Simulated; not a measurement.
(SrO)6/(BaO)6 rock salt (001) superlattice on BaO -2.0%, space group P4/nmm.

```xyz
24
Lattice="3.8624 0.0000 0.0000 0.0000 3.8624 0.0000 0.0000 0.0000 32.1695" Properties=species:S:1:pos:R:3 pbc="T T T"
Sr     0.0000     0.0000    -0.0558
O      1.9312     1.9312    -0.0382
Sr     1.9312     1.9312     2.4739
O      0.0000     0.0000     2.4665
Sr     0.0000     0.0000     5.0004
O      1.9312     1.9312     5.0037
Sr     1.9312     1.9312     7.5288
O      0.0000     0.0000     7.5255
Sr     0.0000     0.0000    10.0553
O      1.9312     1.9312    10.0627
Sr     1.9312     1.9312    12.5850
O      0.0000     0.0000    12.5674
Ba     0.0000     0.0000    15.2510
O      1.9312     1.9312    15.1823
Ba     1.9312     1.9312    18.1062
O      0.0000     0.0000    18.1467
Ba     0.0000     0.0000    20.9278
O      1.9312     1.9312    20.8977
Ba     1.9312     1.9312    23.7709
O      0.0000     0.0000    23.8010
Ba     0.0000     0.0000    26.5925
O      1.9312     1.9312    26.5520
Ba     1.9312     1.9312    29.4476
O      0.0000     0.0000    29.5164
```

These are PBE (plane waves to 420 eV, PAW) values and carry that method's errors. Scalar-relativistic, without spin–orbit coupling; PBE gaps are too small against experiment. Its k-point mesh 6×6×1, Fermi–Dirac width 0.01 eV.

**Question.** List the levels next to the gap at Γ of this cell's own (folded) zone, from the top of the valence band (the table ends after a fixed count of bands, which can cut a degenerate set).

**Answer.** 
```tsv
band	E − E_v (eV)
v4	-0.316
v3	-0.316
v2	-0.271
v1	-0.271
c1	2.116
c2	2.302
c3	2.568
c4	2.828
```
